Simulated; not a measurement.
BaSi2 (P4₃32, No. 212, 12 atoms in the cell; start mp-7275; a measured phase of this formula has another space group) was calculated with LDA (plane waves, PAW).

Settings: plane-wave cutoff 500 eV, 6×6×6 k mesh, Fermi–Dirac smearing 0.05 eV, scalar-relativistic PAW data made under PBE.

Cell (relaxed at this level):

```
BaSi2
1.0
    6.61231     0.00000     0.00000
    0.00000     6.61231     0.00000
    0.00000     0.00000     6.61231
Ba Si
4 8
Direct
  0.62500   0.37500   0.87500
  0.37500   0.87500   0.62500
  0.87500   0.62500   0.37500
  0.12500   0.12500   0.12500
  0.83063   0.83063   0.83063
  0.91937   0.08063   0.58063
  0.66937   0.16937   0.33063
  0.58063   0.91937   0.08063
  0.33063   0.66937   0.16937
  0.41937   0.41937   0.41937
  0.16937   0.33063   0.66937
  0.08063   0.58063   0.91937
```

### Question
Give the computed band gap on the 6×6×6 k mesh.

### Answer

- band gap on the mesh = 0.10 eV (under three smearing widths, so not firm; the true gap at this level can be smaller or zero, since bands can approach or cross between mesh points)

Note: the relaxation could not lower the start's symmetry, so the cell can be a saddle point above a distorted one.

Spin–orbit coupling is not included.

The computed numbers hold no vibrational or temperature effects.

The result took roughly 2.5 core-minutes.

A start named mp-… is a Materials Project structure, which need not be a measured phase.

The program is a quantum-chemistry and plane-wave code.
